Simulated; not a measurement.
Consider Cu vacancy in chalcopyrite CuInS2, charge state -1. The step: a nearby Cu atom hops onto the vacant site; the atom moves 3.93 Å along (-0.50, 0.00, 0.25) of the unit cell; the moving atom starts with neighbours S at 2.30, S at 2.33, S at 2.34, S at 2.35 Å and ends with S at 2.30, S at 2.33, S at 2.34, S at 2.35 Å. DFT values are from the program (plane-wave PAW, 420 eV unless said) in a cell of 64 host sites, spin-restricted, static, with no finite-size correction. The charge state is imposed; whether it is stable for some Fermi level was not computed. Forms of the defect that were not tried may lie lower. For the PBE band: the program found a first-order saddle point.

```json
[
 {"Level": "CHGNet universal potential (has no charge state), its own band", "Forward barrier (eV)": "0.72", "Cost of the band or of the saddle's single point": "-"},
 {"Level": "PBE, one k-point at (0.250, 0.250, 0.250), band relaxed", "Forward barrier (eV)": "1.17", "Cost of the band or of the saddle's single point": "about 4 core-hours (a rough figure)"},
 {"Level": "PBE, a 2×2×2 k-point mesh shifted by half a step, same geometries", "Forward barrier (eV)": "1.13", "Cost of the band or of the saddle's single point": "roughly 8 core-minutes"},
 {"Level": "r2SCAN at 500 eV, one k-point at (0.250, 0.250, 0.250), same geometries", "Forward barrier (eV)": "…", "Cost of the band or of the saddle's single point": "around 6 core-minutes (rough)"}
]
```

Task: What belongs in the gaps?

Result: 
- r2SCAN at 500 eV, one k-point at (0.250, 0.250, 0.250), same geometries, Forward barrier (eV): 1.16

The program is a quantum-chemistry and plane-wave code.
